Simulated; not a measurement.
Reference: HfO$_{2}$ (P4_2/nmc), PBEsol, rigid bands (plane waves, PAW, scalar-relativistic); axes and stresses refer to this cell.

```yaml
crystal:
  lattice:
    - [3.56704, 0.00000, 0.00000]
    - [0.00000, 3.56704, 0.00000]
    - [0.00000, 0.00000, 5.16594]
  atoms:
    - { symbol: Hf, position: [0.50000, 0.50000, 0.50000] }
    - { symbol: Hf, position: [0.00000, 0.00000, 0.00000] }
    - { symbol: O, position: [0.00000, 0.50000, 0.70010] }
    - { symbol: O, position: [0.00000, 0.50000, 0.20010] }
    - { symbol: O, position: [0.50000, 0.00000, 0.79990] }
    - { symbol: O, position: [0.50000, 0.00000, 0.29990] }
```

The band gap is 4.57 eV. The electron conductivity mass is 0.89 mₑ and the hole conductivity mass is 1.83 mₑ.

Problem. Change: functional r2SCAN on the same cell. What happens to band gap, electron conductivity mass, hole conductivity mass?

Solution. band gap grows to 5.22 eV; electron conductivity mass grows to 0.95 mₑ; hole conductivity mass decreases to 1.73 mₑ.

Masses are for dilute carriers at 300 K, harmonic means over directions unless an axis is named. Spin-orbit coupling is left out unless a row names it. 

HfO2 (P4_2/nmc) is not the form stable at room temperature and pressure; it is a metastable, high-pressure, high- or low-temperature or hypothetical form.
